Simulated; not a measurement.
Registries of TiSe2 on WTe2 (WTe2 trigonal-prismatic (1H), a metastable form; TiSe2 octahedral (1T); layers strained to one cell); energies are over the lowest registry tried, which need not be among these:

A. antiparallel, shifted by (2/3,1/3); facing atoms over hollows or bridges
B. parallel, shifted by (2/3,1/3); facing atoms over hollows or bridges
C. antiparallel, shifted by (1/3,2/3); facing Se atop Te

These are PBE+D3(BJ) (plane waves to 420 eV, PAW) values and carry that method's errors. Spin–orbit coupling is left out; the runs are not spin-polarised; with elements this heavy it can move edges by tenths of an eV. A dipole correction is on.

### Question
Order them by energy over the lowest registry, lowest first.

### Answer
B (2.6 meV/Å²), A (3.9 meV/Å²), C (13.1 meV/Å²)
